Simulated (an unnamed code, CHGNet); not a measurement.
For ZrSiTe (P4/nmm, No. 129), the machine-learned potential CHGNet 0.3.0 (trained on PBE and PBE+U data) gives:

```
Property                          Result
------------------------------  --------
equilibrium lattice constant a   3.657 Å
lattice parameter c             10.759 Å
```

Q: What does PBE-D3(BJ) (plane waves, PAW; the unnamed code) give for the same quantities?

A: 
- lattice constant a: 3.693 Å (rises by 1.0 %)
- lattice parameter c: 9.107 Å (shrinks by 15 %)

Changes are worked out from the printed values.

Unless a cell is named, each level is at its own relaxed cell (CHGNet 0.3.0 23.98, PBE-D3(BJ) 20.70 Å³/atom).

Caveats: the cell has another shape than the first-principles one, perhaps another minimum in the same group (CHGNet 0.3.0). The unnamed code's density-functional and Hartree–Fock values are scalar-relativistic unless marked +SOC, with PAW data made under PBE.
